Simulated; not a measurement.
V_As in NbAs (I4_1md) (start: the As site; 72-site cell, 4×4×3 shifted sampling), charge 0. Level of theory: PBE, PAW (plane waves to 420 eV).

| Item | Value |
|---|---|
| total energy of the defect cell | -333892.7725 eV |
| total energy of the perfect cell | -338753.0102 eV |
| μ(As) in rhombohedral As, atoms added −1 | -4856.1362 eV |
| Δμ(As), As-rich | 0.000 eV |

Work out the formation energy.

E_f = E(defect) − E(perfect) − Σ n μ = 4860.238 − (4856.136) = 4.10 eV.
